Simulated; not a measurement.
Base system: ZrSe2 in the CdI2 type structure (space group P-3m1, No. 164; a = 3.735 Å, c = 6.032 Å; layered, stacked along the Cartesian z axis). Axes: x lies along a and z along c of the hexagonal cell.

The values are results of PBE-D3(BJ), no spin-orbit coupling, not measurements.

Strains are applied to the cell and any free atomic positions relax.

One change was made to it. Results:

```json
[
 {"quantity": "energy relative to the base (free energy F)", "base": "0 meV/atom", "after": "+3.1 meV/atom"},
 {"quantity": "shortest interatomic distance", "base": "268.4 pm", "after": "267.3 pm"}
]
```

What was done to the base?
A) tensor shear ε_xy = +1.51 %
B) tensor shear ε_xz = +3.86 %
C) isotropic strain +0.15 %

A, tensor shear ε_xy = +1.51 %. For comparison, the energy relative to the base in the other runs: isotropic strain +0.15 % gives +0.1 meV/atom; tensor shear ε_xz = +3.86 % gives +6.8 meV/atom.

Stability against distortions was not tested. The final runs are not spin-polarised.
